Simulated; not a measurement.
Terminations of the (111) surface of silicon (Si plane on top), measured from the surface 'H on every top atom'. Atoms come from or go to: Al: fcc Al, B: alpha boron, Bi: rhombohedral Bi, H: ½ H2(g), In: tetragonal indium, Si: silicon, Sn: beta tin. ΔE is the energy of forming the row's surface from that one (negative: more stable at these reservoirs); the vacuum level's shift is aligned on the shared bottom. No zero-point or thermal terms. These are constructed structures in small cells; real faces may alloy, dewet or reconstruct in larger ones, and not all known structures of the face are among them. Slabs of about 13 Å, Fermi-Dirac smearing of 0.025 eV. Bottom of the slabs: H caps. Relaxed from the named starts with such symmetry as they have, on meshes of like density; energies extrapolated to zero smearing; spin only where a row says so; no spin-orbit coupling, no U. Brackets mark spin-polarised runs, whose order is one that fits the cell. Where a second, spin-polarised start was run, the lower counts. A dash marks a value that is undefined for that row (no clear gap, or no work function of a gapped slab) or was not read reliably on its mesh.

Method: PBE (plane waves to 420 eV, PAW).

```json
[
 {"surface": "(√3x√3)R30° Bi adatom at T4", "atoms added per 1x1": "+0.333 Bi, -1 H", "ΔE per 1x1 (eV)": "[?]", "shift of the vacuum level (eV)": "-0.73", "work function (eV)": "–"},
 {"surface": "(√3x√3)R30° Bi adatom at H3", "atoms added per 1x1": "+0.333 Bi, -1 H", "ΔE per 1x1 (eV)": "0.75", "shift of the vacuum level (eV)": "-0.56", "work function (eV)": "–"},
 {"surface": "(√3x√3)R30° Sn adatom at H3 [spin, 0.3 μB a cell]", "atoms added per 1x1": "-1 H, +0.333 Sn", "ΔE per 1x1 (eV)": "[?]", "shift of the vacuum level (eV)": "-0.28", "work function (eV)": "4.16"},
 {"surface": "(√3x√3)R30° Al adatom at T4", "atoms added per 1x1": "+0.333 Al, -1 H", "ΔE per 1x1 (eV)": "0.75", "shift of the vacuum level (eV)": "-0.45", "work function (eV)": "–"},
 {"surface": "(√3x√3)R30° B adatom at T4 (3 B–Si bonds formed)", "atoms added per 1x1": "+0.333 B, -1 H", "ΔE per 1x1 (eV)": "1.19", "shift of the vacuum level (eV)": "0.23", "work function (eV)": "–"},
 {"surface": "2x2 Si adatom at T1", "atoms added per 1x1": "-1 H, +0.25 Si", "ΔE per 1x1 (eV)": "1.60", "shift of the vacuum level (eV)": "0.31", "work function (eV)": "–"},
 {"surface": "Si trimer, 2x2", "atoms added per 1x1": "-1 H, +0.75 Si", "ΔE per 1x1 (eV)": "[?]", "shift of the vacuum level (eV)": "0.32", "work function (eV)": "4.91"},
 {"surface": "(√3x√3)R30° In adatom at H3", "atoms added per 1x1": "-1 H, +0.333 In", "ΔE per 1x1 (eV)": "0.75", "shift of the vacuum level (eV)": "-0.59", "work function (eV)": "–"},
 {"surface": "(√3x√3)R30° Al adatom at H3", "atoms added per 1x1": "+0.333 Al, -1 H", "ΔE per 1x1 (eV)": "0.86", "shift of the vacuum level (eV)": "-0.37", "work function (eV)": "–"}
]
```

Problem. Complete the blanks.

Solution. 
- (√3x√3)R30° Bi adatom at T4, ΔE per 1x1 (eV): 0.59
- (√3x√3)R30° Sn adatom at H3 [spin, 0.3 μB a cell], ΔE per 1x1 (eV): 0.81
- Si trimer, 2x2, ΔE per 1x1 (eV): 1.42
